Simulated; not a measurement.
Cell and atoms of liquid or glassy (it is in mid-quench) titania (Ti20O39): The frame is taken from the quench, at a set temperature of 1170 K (mean kinetic temperature of the ramp that ends there 1295 K), run with the CHGNet potential and a short-range wall. O atoms were pushed apart under 1.9 Å during the dynamics, to hinder bonds among them. The volume is set by the preparation, not predicted. It is a model cell: composition and starting density were chosen by hand, and all elements were melted together. Formal charges leave 2 electrons over. Levels lie close to the Fermi energy in this frame, and no moments were tried. The stretch lasted under a few ps.

```yaml
crystal:
  lattice:
    - [9.14705, 0.00000, 0.00000]
    - [0.00000, 9.14705, 0.00000]
    - [0.00000, 0.00000, 9.14705]
  atoms:
    - { symbol: Ti, position: [0.18716, 0.75502, 0.85543] }
    - { symbol: Ti, position: [0.44721, 0.75744, 0.47334] }
    - { symbol: Ti, position: [0.27111, 0.32656, 0.11764] }
    - { symbol: Ti, position: [0.38287, 0.44703, 0.77251] }
    - { symbol: Ti, position: [0.89871, 0.58223, 0.81446] }
    - { symbol: Ti, position: [0.23193, 0.35556, 0.47437] }
    - { symbol: Ti, position: [0.73264, 0.86425, 0.66767] }
    - { symbol: Ti, position: [0.94374, 0.54859, 0.16117] }
    - { symbol: Ti, position: [0.27114, 0.99379, 0.34643] }
    - { symbol: Ti, position: [0.86011, 0.03739, 0.39720] }
    - { symbol: Ti, position: [0.89916, 0.08659, 0.88893] }
    - { symbol: Ti, position: [0.01114, 0.85899, 0.13268] }
    - { symbol: Ti, position: [0.60095, 0.49860, 0.99314] }
    - { symbol: Ti, position: [0.57580, 0.45130, 0.35923] }
    - { symbol: Ti, position: [0.89490, 0.40029, 0.48137] }
    - { symbol: Ti, position: [0.36971, 0.02825, 0.98839] }
    - { symbol: Ti, position: [0.66589, 0.24577, 0.69188] }
    - { symbol: Ti, position: [0.61939, 0.82800, 0.17270] }
    - { symbol: Ti, position: [0.05623, 0.73656, 0.47571] }
    - { symbol: Ti, position: [0.24227, 0.15280, 0.72726] }
    - { symbol: O, position: [0.06100, 0.67798, 0.29067] }
    - { symbol: O, position: [0.99070, 0.03547, 0.06939] }
    - { symbol: O, position: [0.97016, 0.23140, 0.43725] }
    - { symbol: O, position: [0.56543, 0.64624, 0.34118] }
    - { symbol: O, position: [0.85365, 0.82447, 0.51204] }
    - { symbol: O, position: [0.27085, 0.14358, 0.49029] }
    - { symbol: O, position: [0.34410, 0.99031, 0.79294] }
    - { symbol: O, position: [0.25226, 0.19357, 0.93634] }
    - { symbol: O, position: [0.32331, 0.10590, 0.18713] }
    - { symbol: O, position: [0.07878, 0.39112, 0.12791] }
    - { symbol: O, position: [0.21742, 0.85825, 0.02746] }
    - { symbol: O, position: [0.81836, 0.90812, 0.85206] }
    - { symbol: O, position: [0.39680, 0.54161, 0.53030] }
    - { symbol: O, position: [0.81852, 0.79478, 0.15455] }
    - { symbol: O, position: [0.81664, 0.48871, 0.30456] }
    - { symbol: O, position: [0.90385, 0.43428, 0.69436] }
    - { symbol: O, position: [0.76933, 0.08587, 0.57264] }
    - { symbol: O, position: [0.33976, 0.64545, 0.79185] }
    - { symbol: O, position: [0.54051, 0.89106, 0.58743] }
    - { symbol: O, position: [0.33415, 0.41418, 0.30138] }
    - { symbol: O, position: [0.07763, 0.49074, 0.50570] }
    - { symbol: O, position: [0.23186, 0.34475, 0.66407] }
    - { symbol: O, position: [0.57734, 0.39900, 0.17842] }
    - { symbol: O, position: [0.38334, 0.41892, 0.97888] }
    - { symbol: O, position: [0.72396, 0.18172, 0.87589] }
    - { symbol: O, position: [0.54544, 0.68222, 0.04611] }
    - { symbol: O, position: [0.72441, 0.99265, 0.29033] }
    - { symbol: O, position: [0.47563, 0.22397, 0.69192] }
    - { symbol: O, position: [0.06738, 0.96348, 0.34473] }
    - { symbol: O, position: [0.53997, 0.95185, 0.05710] }
    - { symbol: O, position: [0.80621, 0.50823, 0.00931] }
    - { symbol: O, position: [0.02528, 0.67581, 0.98721] }
    - { symbol: O, position: [0.61368, 0.43516, 0.79067] }
    - { symbol: O, position: [0.05192, 0.71269, 0.70097] }
    - { symbol: O, position: [0.03023, 0.12265, 0.74681] }
    - { symbol: O, position: [0.73574, 0.67442, 0.75147] }
    - { symbol: O, position: [0.68320, 0.38582, 0.51836] }
    - { symbol: O, position: [0.24445, 0.82344, 0.48716] }
    - { symbol: O, position: [0.43964, 0.86170, 0.30103] }
```

Calculation: PBE, scalar-relativistic without spin-orbit coupling (plane waves to 420 eV, PAW). Sampling: the zone centre alone; Fermi-Dirac width 0.1 eV; no spin polarisation. One k-point is coarse where levels lie close to the Fermi energy, as here: forces can move by some tenths of an eV/Å on a denser mesh.

What static pressure (without the ions' kinetic part) does the frame have on this sampling and cutoff?

0.39 GPa

What forces act on the atoms?


```
atom     Fx     Fy     Fz
----  -----  -----  -----
Ti1    0.26  -0.43  -0.56
Ti2   -0.50  -2.14   1.03
Ti3   -0.81  -0.13   0.65
Ti4    2.72   0.76  -1.91
Ti5   -1.05   1.47   0.02
Ti6    0.11   1.97  -3.24
Ti7   -0.40  -0.14   0.07
Ti8    0.45  -0.96  -0.34
Ti9    0.31   0.70   1.10
Ti10   2.32   0.22   3.46
Ti11  -0.60  -1.07  -0.03
Ti12   0.42  -1.33   0.31
Ti13  -0.34   0.46   1.31
Ti14  -1.91   1.97   0.99
Ti15  -0.11   0.17   0.26
Ti16  -1.62  -1.86   0.39
Ti17  -1.07   0.80  -0.10
Ti18  -0.67  -1.89   1.35
Ti19   0.38   0.63   1.50
Ti20  -0.90  -2.07   0.43
O21   -0.51  -0.13  -1.76
O22   -0.78   1.51  -0.54
O23   -0.03  -0.21  -0.93
O24    1.47   0.74  -0.06
O25    1.50   0.08  -0.94
O26   -0.23  -0.30  -0.41
O27   -0.38  -1.57  -0.24
O28    0.04   0.44   0.06
O29   -0.58   1.33  -0.34
O30    0.51   0.47   0.10
O31    0.85   1.34   0.34
O32    0.57   1.27  -0.74
O33    0.17  -0.87   0.63
O34    1.78  -1.27  -0.36
O35    0.85   0.02   0.29
O36   -0.30  -0.91   0.59
O37   -0.99   0.23   1.48
O38   -0.79  -0.23   0.88
O39    1.07  -1.44   0.50
O40   -0.44  -1.67  -0.24
O41    0.14   1.49  -1.94
O42    0.10   1.54   4.03
O43    0.96  -0.99  -2.35
O44    0.16   0.89  -0.52
O45    0.66   0.44  -0.23
O46    0.91  -1.55  -0.45
O47   -2.01   0.63  -1.32
O48   -0.54  -0.06   0.21
O49   -1.32  -0.83  -1.26
O50   -0.18   2.41  -1.93
O51    0.59  -0.04  -0.78
O52    0.69  -0.10  -0.65
O53   -2.30   0.68   1.23
O54   -0.27  -0.31   0.69
O55    1.53  -0.17   0.05
O56    0.59   0.51  -0.76
O57    0.52  -1.49   0.43
O58    0.05  -0.55   0.54
O59   -1.04   1.52   0.03
```
(forces in eV/Å)
